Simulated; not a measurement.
Ni on the (000-1) surface of 4H silicon carbide (H on every top atom; a constructed slab, bottom: 1 H on 1 bottom sites), one in a cell of 33 Å², energies for each. Energies are against an atom of fcc Ni, ferromagnetic, without zero-point or thermal terms; each row is named by its start.

The numbers are results of PBE (plane waves to 420 eV, PAW), not measurements.

Which site binds most strongly?
A. hollow H-H-H over Si at depth 1.7 Å
B. hollow H-H-H over Si at depth 4.2 Å

B, hollow H-H-H over Si at depth 4.2 Å. Adsorption energies: hollow H-H-H over Si at depth 4.2 Å 3.53 eV; hollow H-H-H over Si at depth 1.7 Å 4.09 eV.
